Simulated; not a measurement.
**Worked example: self-consistent single point of Rb2CuBiF6 (Fm-3m, 10 atoms in the cell) in the unnamed code**

Level of theory: PBE0, default PAW files made with PBE (plane waves; the unnamed code).

This input was run:

Unnamed-code input:
```yaml
crystal:
  lattice:
    - [0.00000000, 4.52333000, 4.52333000]
    - [4.52333000, 0.00000000, 4.52333000]
    - [4.52333000, 4.52333000, 0.00000000]
  atoms:
    - { symbol: Rb, position_ang: [6.78499500, 6.78499500, 6.78499500] }
    - { symbol: Rb, position_ang: [2.26166500, 2.26166500, 2.26166500] }
    - { symbol: Cu, position_ang: [4.52333000, 4.52333000, 4.52333000] }
    - { symbol: Bi, position_ang: [0.00000000, 0.00000000, 0.00000000] }
    - { symbol: F, position_ang: [2.29242364, 4.52333000, 4.52333000] }
    - { symbol: F, position_ang: [6.75423636, 4.52333000, 4.52333000] }
    - { symbol: F, position_ang: [4.52333000, 2.29242364, 4.52333000] }
    - { symbol: F, position_ang: [4.52333000, 6.75423636, 4.52333000] }
    - { symbol: F, position_ang: [4.52333000, 4.52333000, 2.29242364] }
    - { symbol: F, position_ang: [4.52333000, 4.52333000, 6.75423636] }
basis:
  ecutwfc: 420.0
kpoints:
  mp_grid: { grid: [3, 3, 3] }
hamiltonian:
  xc: pbe0
  pseudopotentials: { kind: paw }
scf:
  occupations: { method: fixed }
output:
  forces: true
  eigenvalues: true
  stress: true
```

The program printed (abridged):

```
WARN output.stress: scf.convergence.dr2_threshold = 1e-7 eV (the SCF's general default) is looser than the 1e-9 eV advised for a printed stress (1e-10 eV for …
WARN output.stress: scf.exx.energy_threshold = 1e-6 eV is looser than the 1e-7 eV advised for a stress under a hybrid functional (1e-8 eV for each atom of the …
WARN dft: RAYON_NUM_THREADS=1 ignored (pool sized by the plan → 1); use --threads N
Pseudopotentials: kind: paw
Pseudopotential: Rb, paw, valence charge 9
Pseudopotential: Cu, paw, valence charge 19
Pseudopotential: Bi, paw, valence charge 15
Pseudopotential: F, paw, valence charge 7
davidson cushion auto → on  (no smearing: the cushion is to keep the highest requested band from converging to the state above it …
Crystal: 10 atoms, lattice volume = 185.099 Å³
Basis set: ecut = 420 eV, 3695 PW (Γ), exchange–correlation on 90×90×90 points (8 copies of the dense FFT grid, shifted against one another)
Bands: 57, of which v1, the nominal top of the filled ones, is band 47 counted from 1 (46 counted from 0)
Symmetry: 48 space group operations
Space group: Fm-3m (ITA 225), of the structure as read, at distance tolerance 5.7e-5 Å
k-points: 4 of 27
PAW frozen core: Rb, regenerated for the run's functional, and the local potential with it
PAW frozen core: Cu, regenerated for the run's functional, and the local potential with it
PAW frozen core: Bi, regenerated for the run's functional, and the local potential with it
PAW frozen core: F, regenerated for the run's functional, and the local potential with it
Initial density: superposition of atomic densities (neutral atoms: chi_scale 0, normalization atom), corrected by the library's trained network
Initial wavefunctions: pseudopotential atomic-orbital guess
Eigensolver: davidson
Functional: x = pbe(κ = 0.804, μ = 0.2195149727645171), c = pbe(β = 0.06672455060314922), warm-up for x = 0.75 pbe(κ = 0.804, μ = 0.2195149727645171) + 0.25 exact, c = pbe(β = 0.06672455060314922)
   [... inner SCF lines left out ...]
SCF 1 stopped early in 5 iterations: F = -30412.282292 eV  dr2 = 1.45e-5
Functional: x = 0.75 pbe(κ = 0.804, μ = 0.2195149727645171) + 0.25 exact, c = pbe(β = 0.06672455060314922)
Exchange kernel: α = 0.2500, full range, Wigner–Seitz truncation, v(0) = 10133.4623 eV·Å³, q-mesh 3×3×3, nearest image of the exchange supercell L = 19.19 Å, …
SCF 2 stopped early in 7 iterations: F = -30416.096155 eV  dr2 = 1.74e-5
hybrid outer 1: dexx = +7.477e-2 eV, tail = 2.24e-4 eV
Exchange kernel: α = 0.2500, full range, Wigner–Seitz truncation, v(0) = 10133.4623 eV·Å³, q-mesh 3×3×3, nearest image of the exchange supercell L = 19.19 Å, …
SCF 3 converged in 5 iterations: F = -30416.096506 eV  dr2 = 2.76e-9
hybrid outer 2: dexx = +5.228e-6 eV, tail = 1.75e-7 eV, Δε = 6.56e-3 eV (about 2.36e-4 eV left of the loop's levels), ΔF = 1.59e-2 eV/Å (tail 2.63e-3)
Exchange kernel: α = 0.2500, full range, Wigner–Seitz truncation, v(0) = 10133.4623 eV·Å³, q-mesh 3×3×3, nearest image of the exchange supercell L = 19.19 Å, …
SCF 4 converged in 2 iterations: F = -30416.096507 eV  dr2 = 7.53e-10
hybrid outer 3: dexx = +3.712e-9 eV, tail = 1.82e-9 eV, Δε = 3.57e-4 eV (about 5.93e-5 eV left of the loop's levels), ΔF = 2.10e-4 eV/Å (tail 2.71e-4)
hybrid SCF converged: 3 outer / 14 inner (+5 warm-up), last move |dexx| = 3.71e-9 eV, tail = 1.82e-9 eV
Stability not checked (fock_operator)
Free energy (F): -30416.096507 eV
Frozen-core exchange: fock
Harris-Foulkes:  -30416.096507 eV  (|F-HF|=1.56e-10)
Internal energy: -30416.096507 eV  (E = F + TS)
E sigma→0 (E₀):  -30416.096507 eV
Fermi energy:    5.317535 eV
--- Per-component energies (eV) ---
  E_band       = -1225.037294
  E_kinetic    = 2234.471421
  E_local      = -12889.362613  (includes V_loc(G=0)·N_el)
  E_nonlocal   = 1773.425142
  E_hartree    = 5172.823452
  E_xc         = -755.645816
  E_vxc        = -883.310759  (∫ρ·V_xc dr)
  E_exx        = -383.230469  (= α·E_x^exact, valence–valence)
  E_paw        = -18644.351258  (= ΣΔE_a)
  E_vpaw       = -1039.458024  (= ΣTr[D̂ρ^β])
  E_aug_tail   = 0.012466  (compensation charges beyond the density's cutoff)
  E_ewald      = -6923.314500
  E_core_change = -0.924329  (= ΣΔE_core)
  E_smearing   = -0.000000  (= −TS)
  E_closure    = -0.000003  (closes the sum)
  Σ components = -30416.096507   (vs F -30416.096507, Δ=-7.28e-12)
--- Forces (eV/Å), atoms counted from 1 ---
  atom   1  Rb    -0.00000000    -0.00000000    -0.00000000
  atom   2  Rb    -0.00000000    -0.00000000    -0.00000000
  atom   3  Cu     0.00000000    -0.00000000    -0.00000000
  atom   4  Bi    -0.00000000    -0.00000000     0.00000000
  atom   5  F     -0.48972296    -0.00000000     0.00000000
  atom   6  F      0.48972296     0.00000000    -0.00000000
  atom   7  F      0.00000000    -0.48972296     0.00000000
  atom   8  F     -0.00000000     0.48972296    -0.00000000
  atom   9  F     -0.00000000     0.00000000    -0.48972296
  atom  10  F     -0.00000000    -0.00000000     0.48972296
  max |Σ_I F_I| component: 1.66e-16 eV/Å
--- Stress (GPa, compression-positive) ---
       -1.615991       0.000000      -0.000000
       -0.000000      -1.615991       0.000000
       -0.000000      -0.000000      -1.615991
  P = ⅓ Tr σ = -1.6160 GPa (-16.160 kbar)
  The stress holds the Pulay correction. Without it, at fixed plane waves, as pw.x and ABINIT print it: P = -1.8484 GPa
--- Band table (eV) ---
  k-point 0: bands = ["-109.3833", "-65.2884", "-65.2884", "-65.2884", "-23.6625", "-23.6252", "-21.4380", "-21.4380", "-20.9228", "-20.6452", "-20.6452", "-20.6452", "-20.5332", "-20.5332", "-20.5332", "-19.5997", "-19.5997", "-7.1827", "-6.7003", [...]
  k-point 1: bands = ["-109.3833", "-65.2883", "-65.2883", "-65.2883", "-23.6499", "-23.6315", "-21.4487", "-21.4487", "-20.8782", "-20.7082", "-20.6205", "-20.6205", "-20.5332", "-20.5332", "-20.5329", "-19.6157", "-19.6157", "-7.1203", "-6.6451", [...]
  k-point 2: bands = ["-109.3832", "-65.2883", "-65.2883", "-65.2883", "-23.6487", "-23.6306", "-21.4747", "-21.4371", "-20.8642", "-20.6483", "-20.6483", "-20.6427", "-20.5331", "-20.5331", "-20.5328", "-19.6501", "-19.5990", "-7.1235", "-6.6575", [...]
  k-point 3: bands = ["-109.3833", "-65.2883", "-65.2883", "-65.2883", "-23.6387", "-23.6385", "-21.4710", "-21.4483", "-20.8421", "-20.6852", "-20.6442", "-20.6221", "-20.5331", "-20.5329", "-20.5329", "-19.6438", "-19.6153", "-7.1055", "-6.6216", [...]
```

The run converged, with 19 iterations in all over 4 SCF loops.

The starting cell comes from a database of computed structures (which also holds hypothetical and non-ambient phases and stackings), without a prior relaxation at this level. Spin-orbit coupling is off. The unnamed code's pressure includes its estimate of the finite-basis (Pulay) stress. Another mesh or the band path of this cell gives a smaller gap than the 3×3×3 mesh used here, so a gap taken from these levels is not converged in the mesh.

Cost on one core of a shared machine: roughly 80 s.
